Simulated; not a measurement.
```xyz
2
Lattice="3.1524 0.0000 0.0000 1.5762 2.7301 0.0000 1.5762 -0.9100 2.5313" Properties=species:S:1:pos:R:3 pbc="T T T"
Al     0.0000     0.0000    -0.0054
N      3.1524     0.0000     1.9039
```

No spin polarisation.

Computed with PBE (plane waves to 420 eV, PAW, no spin-orbit coupling). Settings: 13×13×13 k-points, 0.05 eV Fermi–Dirac smearing.

Q: Predict the band gap and pressure.

A: The band gap comes out as 3.21 eV. The pressure (mean of the normal stresses, compression positive) is -3.80 GPa.

The cells carry an imposed strain or load. Whether these cells are dynamically stable was not tested. The cell was made from AlN in the zinc blende structure (space group F-43m, No. 216) by this change: biaxial strain +1.25 %, plane normal [111], relaxed out of plane. This is not the structure that AlN has at room temperature and ambient pressure.

The program is a code for electronic structure.
